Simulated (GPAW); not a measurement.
Worked example: self-consistent single point of BaSnO₃ (P1, 5 atoms in the cell) in GPAW.

Method: PBE, GPAW PAW datasets PBE (gpaw-data 1.0.1) (plane waves; GPAW).

The change in words: atoms moved at random. Reference geometry:
```
CELL_PARAMETERS angstrom
      4.14223     0.00000     0.00000
      0.00000     4.14223     0.00000
      0.00000     0.00000     4.14223
ATOMIC_POSITIONS crystal
  Ba 0.50000 0.50000 0.50000
  Sn 0.00000 0.00000 0.00000
  O  0.00000 0.50000 0.00000
  O  0.50000 0.00000 0.00000
  O  0.00000 0.00000 0.50000
```

Reference input (self-consistent single point, DFT PBE, plane waves, GPAW PAW datasets PBE (gpaw-data 1.0.1)): mode = pw; ecut = 950 eV; xc = PBE; kpts = 4 4 4; mesh shift (steps) = 0 0 0; occupations.name = fermi-dirac; occupations.width = 0.05 eV; nbands = -4; convergence.density = 1e-05 e/electron; convergence.energy = 1e-05 eV/electron; convergence.bands = -2; symmetry.symmorphic = false. This run's input differs from it in these lines:

```diff
@@ -8,7 +8,7 @@
                     [0.000000, 0.000000, 4.142227]],
-              positions=[[2.071114, 2.071114, 2.071114],
-                         [0.000000, 0.000000, 0.000000],
-                         [0.000000, 2.071114, 0.000000],
-                         [2.071114, 0.000000, 0.000000],
-                         [0.000000, 0.000000, 2.071114]],
+              positions=[[2.105208, 2.101555, 2.053932],
+                         [-0.006719, 0.018354, 0.023909],
+                         [0.006259, 1.982863, 0.020036],
+                         [2.068355, -0.015562, -0.009821],
+                         [-0.030876, 0.055013, 2.054172]],
               pbc=True)
```

Output (repeated stretches shortened):

```
     iter     time        total  log10-change:
                         energy   eigst   dens
iter:   1 --:--:--   -35.863700   +0.61
iter:   2 --:--:--   -34.885353   +0.06  -0.93
iter:   3 --:--:--   -32.406982   +0.00  -1.00
iter:   4 --:--:--   -32.535783   -0.16  -1.29
iter:   5 --:--:--   -32.272525   -0.99  -1.45
   [... 2 lines left out ...]
iter:   8 --:--:--   -32.278679   -2.12  -2.39
iter:   9 --:--:--   -32.279552   -2.14  -3.13
iter:  10 --:--:--   -32.277949   -2.32  -2.68
iter:  11 --:--:--   -32.278025   -2.64  -3.19
iter:  12 --:--:--   -32.278228c  -2.40  -3.33
iter:  13 --:--:--   -32.277893c  -2.37  -3.09
   [... lines left out ...]
iter:  23 --:--:--   -32.277886c  -3.12  -4.66
iter:  24 --:--:--   -32.277886c  -3.46  -4.78
iter:  25 --:--:--   -32.277886c  -3.94  -5.01c
iter:  26 --:--:--   -32.277886c  -4.34  -5.02c
iter:  27 --:--:--   -32.277886c  -4.68  -5.09c
iter:  28 --:--:--   -32.277886c  -4.94  -5.28c
iter:  29 --:--:--   -32.277886c  -5.19  -5.49c
   [... 6 lines left out ...]
iter:  36 --:--:--   -32.277886c  -6.69  -6.56c
iter:  37 --:--:--   -32.277886c  -6.90  -6.66c
iter:  38 --:--:--   -32.277886c  -6.93  -6.64c
iter:  39 --:--:--   -32.277886c  -7.22  -7.18c
iter:  40 --:--:--   -32.277886c  -7.52c -7.32c
Converged after 40 iterations.

Dipole moment: (1.171436, -1.873530, -1.055020) |e|*Ang

Energy contributions relative to reference atoms: (reference = -395411.092722)

Kinetic:        +52.896414
Potential:      -46.199903
External:        +0.000000
XC:             -39.281413
Entropy (-ST):   -0.000018
Local:           +0.307025
SIC:             +0.000000
--------------------------
Free energy:    -32.277895
Extrapolated:   -32.277886

Showing only first 2 kpts
 Kpt  Band  Eigenvalues  Occupancy
  0    19      6.89017    2.00000
  0    20      6.91565    2.00000
  0    21      8.24304    0.00120
  0    22     12.34298    0.00000

  1    19      6.70266    2.00000
  1    20      6.72211    2.00000
  1    21     10.13673    0.00000
  1    22     13.20438    0.00000

Fermi level: 7.87194

Gap: 0.833 eV
Transition (v -> c):
   [... lines left out ...]
Direct gap: 1.327 eV
   [... lines left out ...]
Energy (eV): -32.277886

Forces in eV/Ang:
  0 Ba   -0.18592   -0.13965    0.14480
  1 Sn    0.17843   -1.46593   -0.68186
  2 O    -0.00503    2.18589   -0.10503
  3 O    -0.07293   -0.19832   -0.02186
  4 O     0.08548   -0.38170    0.66397

Stress tensor:
    -0.022603    -0.000317     0.000444
    -0.000317    -0.038998     0.000934
     0.000444     0.000934    -0.026220
Stress (GPa, Voigt): [-3.6215 -6.2482 -4.2008  0.1497  0.0711 -0.0509]
```

The run converged in 40 iterations. GPAW prints stress with tension positive. Against the reference run the free energy goes up by 27.7 meV/atom, the largest force goes from 0.000 to 2.188 eV/Å and the gap on the mesh goes from 0.774 to 0.833 eV.

At such cutoffs GPAW's stress carries a finite-basis (Pulay) error, which enters relaxed cells too; its log prints stress with tension positive.

The starting cell comes from a database of computed structures (which also holds hypothetical and non-ambient phases and stackings), without a prior relaxation at this level. Its lattice was rescaled by a random factor within 2.5 % of one. For this run, on top of that: atoms moved at random. Forces in this geometry exceed 1 eV/Å.

Cost on one core of a shared machine: roughly 3 min.
